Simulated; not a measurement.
Starting structure for a constructed model of the (111) surface of fcc Pd, a layer of Ge in place of the third plane (bottom of the slab: a bare face, its two planes held).

```yaml
crystal:
  lattice:
    - [2.78861, 0.00000, 0.00000]
    - [-1.39431, 2.41501, 0.00000]
    - [0.00000, 0.00000, 27.50000]
  atoms:
    - { symbol: Pd, position: [0.33333, 0.66667, 0.29716] }
    - { symbol: Pd, position: [0.66667, 0.33333, 0.37995] }
    - { symbol: Pd, position: [0.00000, 0.00000, 0.46275] }
    - { symbol: Ge, position: [0.33333, 0.66667, 0.54140] }
    - { symbol: Pd, position: [0.66667, 0.33333, 0.62005] }
    - { symbol: Pd, position: [0.00000, 0.00000, 0.70284] }
```

All values below come from PBE (plane waves to 420 eV, PAW).

Set-up: 6 atoms, 11.2 Å thick at the start; mesh 15x15x1; 0.1 eV smearing; dipole correction on; 2 atoms held, the rest relaxed; symmetry of the start imposed; no spin, no spin-orbit, no U. Held atoms (counted from 1): 1, 2.

Task: Which atoms move most when this structure relaxes, how far, and what energy is gained?

Result: the energy falls by 0.075 eV. In PBE it is, or lies within 0.01 eV a 1x1 cell of, the lowest of the 2 structures of its composition computed so far; larger cells were not tried. Moves over a fifth of the largest (Å, atoms counted from 1):

```csv
atom,Δx,Δy,Δz
Pd5,0.00,0.00,-0.19
Pd6,0.00,0.00,-0.13
Pd3,0.00,0.00,0.06
Ge4,0.00,0.00,-0.05
```

Path of the relaxation:

```tsv
step	E − E_final (eV)	largest force component (eV/Å)
1	0.075	0.743
2	0.008	0.126
3	0.000	0.039
4	0.000	0.005
```
